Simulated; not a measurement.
**Input and output of a self-consistent single point for a (111) slab of MoSi2 (cut from a parent of space group no. 139; 18 atoms in the cell) (unnamed code)**

Level of theory: PBE, PAW files (plane waves; the unnamed code).

Input:

Unnamed-code input:
```yaml
crystal:
  lattice:
    - [4.539626, 0.000000, 0.000000]
    - [2.269813, 8.171570, 0.000000]
    - [0.000000, 0.000000, 20.170700]
  atoms:
    - { symbol: Si, position: [0.862822, 0.174357, 0.436762] }
    - { symbol: Si, position: [0.745802, 0.408396, 0.347038] }
    - { symbol: Si, position: [0.593533, 0.712935, 0.382709] }
    - { symbol: Si, position: [0.015091, 0.869818, 0.401087] }
    - { symbol: Si, position: [0.401400, 0.097201, 0.544865] }
    - { symbol: Si, position: [0.284380, 0.331240, 0.455135] }
    - { symbol: Si, position: [0.132111, 0.635779, 0.490811] }
    - { symbol: Si, position: [0.553669, 0.792662, 0.509189] }
    - { symbol: Si, position: [0.939978, 0.020045, 0.652962] }
    - { symbol: Si, position: [0.822958, 0.254084, 0.563238] }
    - { symbol: Si, position: [0.670689, 0.558623, 0.598913] }
    - { symbol: Si, position: [0.092247, 0.715506, 0.617291] }
    - { symbol: Mo, position: [0.438956, 0.022087, 0.418924] }
    - { symbol: Mo, position: [0.169667, 0.560665, 0.364871] }
    - { symbol: Mo, position: [0.977534, 0.944932, 0.527027] }
    - { symbol: Mo, position: [0.708245, 0.483510, 0.472973] }
    - { symbol: Mo, position: [0.516112, 0.867776, 0.635129] }
    - { symbol: Mo, position: [0.246823, 0.406354, 0.581076] }
basis:
  ecutwfc: 420.0 eV
kpoints:
  mp_grid:
    grid: [8, 8, 1]
hamiltonian:
  xc: pbe
  pseudopotentials:
    paw: { folder: ./paw }
    kind: paw
scf:
  occupations:
    method: cold
    width: 0.2 eV
output:
  forces: true
  eigenvalues: true
  stress: true
```

Output (repeated stretches shortened):

```
WARN the atoms were moved onto the symmetric positions of the space group found under crystal.symmetry.tolerance 1.0e-5 (fractional …
WARN dft: RAYON_NUM_THREADS=1 ignored (pool sized by the plan → 1); use --threads N
Pseudopotentials: kind: paw
Pseudopotential: Si, paw, valence charge 4
Pseudopotential: Mo, paw, valence charge 14
Crystal: 18 atoms, lattice volume = 748.250 Å³
Basis set: ecut = 420 eV, 14635 PW (Γ), exchange–correlation on 64×120×270 points (8 copies of the dense FFT grid, shifted against one another)
Bands: 84, of which v1, the nominal top of the filled ones, is band 66 counted from 1 (65 counted from 0)
Symmetry: 4 space group operations
Space group: C2/m (ITA 12), of the structure as read, at distance tolerance 9.1e-5 Å
k-points: 21 of 64
Initial density: superposition of atomic densities (neutral atoms: chi_scale 0, normalization atom)
Initial wavefunctions: pseudopotential atomic-orbital guess
Eigensolver: davidson
Functional: x = pbe(κ = 0.804, μ = 0.2195149727645171), c = pbe(β = 0.06672455060314922)
SCF iter   1: F=—  HF=-37372.891757 eV  |F-HF|=—  |Δ(HF+E_count)|=         —  Δρ=5.05e-2  dr2=5.27e1  ethr=3.10e-3  ⟨swp⟩=12.2  Hψ=10921  notcnv=0
all-band conjugate gradients solve this SCF's bands
preconditioner: auto → LDOS
SCF iter   2: F=—  HF=-37378.599734 eV  |F-HF|=—  |Δ(HF+E_count)|=    5.71e0  S|Δr|=    0.00e0  Δρ=6.74e-2  dr2=1.27e2  ethr=3.10e-3  ⟨swp⟩=4.1  Hψ=4740  notcnv=0  defer=190  recentre
SCF iter   3: F=—  HF=-37364.202291 eV  |F-HF|=—  |Δ(HF+E_count)|=    1.44e1  S|Δr|=    0.00e0  Δρ=1.53e-2  dr2=5.42e0  ethr=3.10e-3  ⟨swp⟩=4.0  Hψ=4756  notcnv=0  defer=116
SCF iter   4: F=—  HF=-37363.350741 eV  |F-HF|=—  |Δ(HF+E_count)|=   8.52e-1  S|Δr|=    0.00e0  Δρ=2.80e-3  dr2=1.07e-1  ethr=3.10e-3  ⟨swp⟩=2.5  Hψ=2723  notcnv=0  defer=154
SCF iter   5: F=—  HF=-37363.335187 eV  |F-HF|=—  |Δ(HF+E_count)|=   1.56e-2  S|Δr|=    0.00e0  Δρ=8.92e-4  dr2=1.13e-2  ethr=8.11e-5  ⟨swp⟩=3.9  Hψ=4053  notcnv=0  defer=154
SCF iter   6: F=—  HF=-37363.336543 eV  |F-HF|=—  |Δ(HF+E_count)|=   1.36e-3  S|Δr|=    0.00e0  Δρ=2.52e-4  dr2=1.05e-3  ethr=8.57e-6  ⟨swp⟩=2.3  Hψ=2644  notcnv=0  defer=154
SCF iter   7: F=—  HF=-37363.336600 eV  |F-HF|=—  |Δ(HF+E_count)|=   5.75e-5  S|Δr|=    0.00e0  Δρ=8.50e-5  dr2=1.16e-4  ethr=7.97e-7  ⟨swp⟩=3.0  Hψ=3613  notcnv=0  defer=154
SCF iter   8: F=—  HF=-37363.336632 eV  |F-HF|=—  |Δ(HF+E_count)|=   3.24e-5  S|Δr|=    0.00e0  Δρ=3.06e-5  dr2=1.77e-5  ethr=8.77e-8  ⟨swp⟩=2.7  Hψ=3253  notcnv=0  defer=154
SCF iter   9: F=—  HF=-37363.336763 eV  |F-HF|=—  |Δ(HF+E_count)|=   1.31e-4  S|Δr|=    0.00e0  Δρ=1.02e-5  dr2=1.23e-6  ethr=1.34e-8  ⟨swp⟩=2.3  Hψ=2953  notcnv=0  defer=154
SCF iter  10: F=—  HF=-37363.336764 eV  |F-HF|=—  |Δ(HF+E_count)|=   9.52e-7  S|Δr|=    0.00e0  Δρ=3.61e-6  dr2=1.59e-7  ethr=9.34e-10  ⟨swp⟩=2.9  Hψ=3564  notcnv=0  defer=154
SCF iter  11: F=-37363.336764 eV  HF=-37363.336764 eV  |F-HF|=8.24e-9  |Δ(HF+E_count)|=   1.47e-7  S|Δr|=    0.00e0  Δρ=1.09e-6  dr2=2.04e-8  ethr=7.58e-11  ⟨swp⟩=23.3  Hψ=10972  notcnv=0
SCF 1 converged in 11 iterations: F = -37363.336764 eV  dr2 = 2.04e-8
SCF converged after 11 iterations
Stability not checked (fill_not_monotonic)
Free energy (F): -37363.336764 eV
Harris-Foulkes:  -37363.336764 eV  (|F-HF|=8.24e-9)
Internal energy: -37363.359314 eV  (E = F + TS)
E sigma→0 (E₀):  -37363.344281 eV
Entropy (-TS):   0.022549 eV (1.253 meV/atom)
Fermi energy:    2.155784 eV
--- Per-component energies (eV) ---
  E_band       = -2021.007264
  E_kinetic    = 3032.139453
  E_local      = -71765.620744  (includes V_loc(G=0)·N_el)
  E_nonlocal   = 1161.630258
  E_hartree    = 34211.321520
  E_xc         = -1736.783634
  E_vxc        = -1894.130141  (∫ρ·V_xc dr)
  E_paw        = -25409.463821  (= ΣΔE_a)
  E_vpaw       = -977.657751  (= ΣTr[D̂ρ^β])
  E_aug_tail   = 0.000755  (compensation charges beyond the density's cutoff)
  E_ewald      = 23143.416899
  E_smearing   = 0.022549  (= −TS)
  E_closure    = 0.000000  (closes the sum)
  Σ components = -37363.336764   (vs F -37363.336764, Δ=0.00e0)
--- Forces (eV/Å), atoms counted from 1 ---
  atom   1  Si     0.00000000     0.02748477    -0.32056842
  atom   2  Si     0.00000000     0.61580708     0.11150319
  atom   3  Si     0.00000000    -0.07322906     0.10720510
  atom   4  Si     0.00000000    -0.51478797    -0.14856522
  atom   5  Si     0.00000000    -0.04002992     0.66820548
  atom   6  Si     0.00000000     0.04002992    -0.66820548
  atom   7  Si     0.00000000    -0.04179310    -0.06139799
  atom   8  Si     0.00000000     0.04179310     0.06139799
  atom   9  Si     0.00000000    -0.61580708    -0.11150319
  atom  10  Si     0.00000000    -0.02748477     0.32056842
  atom  11  Si     0.00000000     0.51478797     0.14856522
  atom  12  Si     0.00000000     0.07322906    -0.10720510
  atom  13  Mo     0.00000000    -0.12217824     1.26840773
  atom  14  Mo     0.00000000    -0.60163397     1.15903678
  atom  15  Mo     0.00000000    -0.58339286    -0.51424516
  atom  16  Mo     0.00000000     0.58339286     0.51424516
  atom  17  Mo     0.00000000     0.60163397    -1.15903678
  atom  18  Mo     0.00000000     0.12217824    -1.26840773
  max |Σ_I F_I| component: 6.94e-17 eV/Å
--- Stress (GPa, compression-positive) ---
       -2.134220       0.000000       0.000000
        0.000000      -2.194421       0.324819
        0.000000       0.324819      -2.051371
  P = ⅓ Tr σ = -2.1267 GPa (-21.267 kbar)
  The stress holds the Pulay correction. Without it, at fixed plane waves, as pw.x and ABINIT print it: P = -2.1328 GPa
--- Band table (eV; the first three rows and the last of 21) ---
  k-point 0: bands = ["-58.3380", "-58.3380", "-58.2772", "-58.2771", "-58.2329", "-58.2328", "-32.5985", "-32.5979", "-32.5224", "-32.5218", "-32.5212", "-32.5202", "-32.4495", "-32.4480", "-32.4045", "-32.4031", "-32.3724", "-32.3723", "-32.3707", [...]
  k-point 1: bands = ["-58.3380", "-58.3380", "-58.2772", "-58.2771", "-58.2329", "-58.2328", "-32.5986", "-32.5978", "-32.5226", "-32.5215", "-32.5212", "-32.5202", "-32.4494", "-32.4480", "-32.4045", "-32.4031", "-32.3723", "-32.3718", "-32.3707", [...]
  k-point 2: bands = ["-58.3380", "-58.3380", "-58.2772", "-58.2771", "-58.2329", "-58.2328", "-32.5986", "-32.5978", "-32.5230", "-32.5212", "-32.5212", "-32.5202", "-32.4493", "-32.4481", "-32.4044", "-32.4031", "-32.3721", "-32.3709", "-32.3703", [...]
  k-point 20: bands = ["-58.3372", "-58.3372", "-58.2754", "-58.2753", "-58.2352", "-58.2351", "-32.6145", "-32.6144", "-32.5467", "-32.5465", "-32.5251", "-32.5243", "-32.4563", "-32.4560", "-32.3918", "-32.3916", "-32.3542", "-32.3540", [...]
```

The run converged in 11 iterations.

The starting cell has typed, rounded lattice constants, without a prior relaxation at this level. The slab is cut from that crystal, and its faces are unrelaxed. Spin polarisation is off. Forces in this geometry exceed 1 eV/Å.

Cost on one core of a shared machine: roughly 60 s.
